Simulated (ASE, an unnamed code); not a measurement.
One thermal frame of Li3OCl (antiperovskite; a metastable compound), cell Li24Cl8O8, with the crystal as the starting point [in the CHGNet run: it stayed crystalline; mean temperature 308 K (target 300 K); density 1.93 g/cm³, volume +4 % from the start crystal's], 300 K, computed in the unnamed code (plane waves, PAW) at several levels on the same positions and k-sampling (Γ only); no spin polarisation or spin-orbit coupling.

Warnings of the HSE06 run: stress exchange threshold loose, stress scf threshold loose. 

The frame comes from MD with CHGNet (ASE). The base level is PBE (cutoff 420 eV), whose static pressure on this k-sampling is -1.2 GPa. On the run's last frame a denser k-mesh moved the forces by 0.026 eV/Å rms, the static pressure by -0.69 GPa and the free energy by -23 meV/atom, which is about how far such values are converged. CHGNet's forces on these frames are only 0.80 times the DFT ones, so the atoms are displaced more than DFT's own dynamics would at this temperature. That check is the base level's; hybrids converge more slowly with the size of the cell. Differences between levels on one k-sampling err less than the absolute values. Cutoffs of the other levels: 500 eV for r2SCAN, the files' default (420 eV for most) otherwise. Volume per atom 12.44 Å³.

| level | static pressure less the base's (GPa) | rms force change from the base (eV/Å) | gap at the supercell's Γ (eV) | cost |
|---|---|---|---|---|
| PBE | 0 | 0 | (not given) | (base) |
| r2SCAN | … | 0.01 | … | very roughly 30 core-seconds |
| HSE06 | … | 0.02 | … | about 50 core-seconds (a rough figure) |

Question: Fill in the missing entries.

Answer: 
- r2SCAN, static pressure less the base's (GPa): -1.4
- r2SCAN, gap at the supercell's Γ (eV): 4.84
- HSE06, static pressure less the base's (GPa): -1.5
- HSE06, gap at the supercell's Γ (eV): 5.66

The unnamed code is a quantum-chemistry and plane-wave program.
